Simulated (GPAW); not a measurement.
GPAW 25.7.0, DFT, PBE, plane waves, PAW datasets of gpaw-data 1.0.1: NbAl3 (from the phase in space group 139, mp-1842), 4 atoms. Basis and mesh were picked for this test and aren't claimed converged.

```json
{
 "cell": "5.08, 5.08, 5.08 Å; 135.6, 135.6, 64.6°",
 "task": "scf",
 "mode.name": "pw",
 "mode.ecut": "350 eV",
 "xc": "PBE",
 "k mesh": "8×8×8",
 "kpts.gamma": "true",
 "occupations.name": "fermi-dirac",
 "occupations.width": "0.1 eV",
 "convergence.density (electrons an electron)": "1e-05",
 "maxiter": "150",
 "parallel.kpt": "2",
 "parallel.band": "1",
 "parallel.domain": "1",
 "parallel.sl_auto": "false",
 "parallel.augment_grids": "true",
 "eigensolver.name": "dav (default)",
 "eigensolver.niter": "2 (default)",
 "mixer.method": "separate (default)",
 "convergence.eigenstates (eV² an electron)": "4e-08 (default)",
 "convergence.energy (eV an electron)": "0.0005 (default)",
 "k-points after symmetry": "59",
 "bands": "18",
 "electrons": "22",
 "plane_waves": "962",
 "coarse_grid": "24*24*24",
 "symmetry_operations": "16"
}
```

Settings of this run: mixer.backend = fft, mixer.beta = 0.05, mixer.nmaxold = 5, mixer.weight = 50; 2 ranks.

```
iteration  energy (eV)  log10 change of eigenstates  log10 change of density
---------  -----------  ---------------------------  -----------------------
2           -23.897605                        -1.42                    -0.98
3           -23.269944                        -0.90                    -1.02
4           -23.352834                        -2.46                    -1.17
5           -23.222946                        -1.31                    -1.23
6           -23.214463                        -2.90                    -2.09
7           -23.208241                        -3.35                    -2.25
8           -23.225396                        -2.73                    -2.42
9           -23.212208                        -3.35                    -2.16
10          -23.207597                        -2.99                    -2.43
11          -23.207652                        -4.25                    -3.54
12          -23.207661                        -5.60                    -3.53
13          -23.207652                        -5.63                    -3.59
14          -23.207654                        -6.61                    -3.66
15          -23.207731                        -4.81                    -3.69
16          -23.207653                        -4.97                    -3.34
17          -23.207653                        -6.98                    -3.82
18          -23.207652                        -7.72                    -3.86
19          -23.207648                        -7.63                    -3.88
20          -23.207648                        -7.80                    -3.93
21          -23.207648                        -8.72                    -3.98
22          -23.207648                        -8.83                    -4.06
23          -23.207649                        -8.43                    -4.12
24          -23.207650                        -8.17                    -4.18
25          -23.207650                        -8.78                    -4.22
26          -23.207649                        -7.96                    -4.24
27          -23.207649                        -8.80                    -4.32
28          -23.207651                        -6.99                    -4.35
29          -23.207650                        -7.43                    -4.47
30          -23.207650                        -8.52                    -4.72
31          -23.207648                        -8.20                    -4.77
32          -23.207649                        -9.98                    -5.30
```

It converged after 32 SCF iterations.

Problem. The cycle is slow. Which setting should be changed?

Solution. This is not unique; one that fits is mixer.beta = 0.2 (14 SCF iterations), all else kept. The other changes of this size gave: mixer.backend = pulay (default) (22); mixer.backend = broyden (38). With more settings changed, the fewest of all runs of this system: mixer.backend = pulay (default), mixer.beta = 0.4, mixer.nmaxold = 8, mixer.weight = 1 (11). The change moves the result by: energy under 0.001 meV/atom. Counts are of single runs.
